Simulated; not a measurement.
# A computed series for Cs2AgBiBr6: response to strain

Consider Cs2AgBiBr6 (space group Fm-3m, No. 225; a = 11.477 Å). Axes: x, y, z lie along the cube axes.

Strains are applied to the cell and any free atomic positions relax; under biaxial strain the out-of-plane vector relaxes too.

Levels (PAW): PBE (420 eV, without spin-orbit coupling); r2SCAN (500 eV, scalar-relativistic without spin-orbit coupling).

The base cell above is that of PBE; each level relaxes its own structures.

```json
[
 {"case": "biaxial strain −4.07 %, plane normal [001], relaxed out of plane", "band gap, PBE": "1.04 eV", "band gap, r2SCAN": "1.36 eV"},
 {"case": "biaxial strain −0.96 %, plane normal [110], relaxed out of plane", "band gap, PBE": "1.25 eV", "band gap, r2SCAN": "1.59 eV"},
 {"case": "isotropic strain −3.34 %", "band gap, PBE": "1.15 eV", "band gap, r2SCAN": "1.47 eV"},
 {"case": "uniaxial strain ε_yy = −0.57 %", "band gap, PBE": "1.29 eV", "band gap, r2SCAN": "1.63 eV"},
 {"case": "uniaxial strain ε_zz = −3.52 %", "band gap, PBE": "1.13 eV", "band gap, r2SCAN": "1.45 eV"},
 {"case": "uniaxial strain ε_zz = +0.39 %", "band gap, PBE": "1.32 eV", "band gap, r2SCAN": "1.67 eV"},
 {"case": "strain tensor (xx, yy, zz, yz, xz, xy) = (+1.88, +1.91, +0.97, +0.44, −1.18, −0.85) %", "band gap, PBE": "1.35 eV", "band gap, r2SCAN": "1.70 eV"},
 {"case": "strain tensor (xx, yy, zz, yz, xz, xy) = (+1.71, +0.72, −1.30, −0.90, −0.90, +0.93) %", "band gap, PBE": "1.23 eV", "band gap, r2SCAN": "1.57 eV"}
]
```

PBE lies below r2SCAN in every row, by 0.32 eV to 0.35 eV. They put the cases in the same order.

Spin-orbit coupling, missing from the scalar runs, can matter with Bi. No phonon test of stability was made.
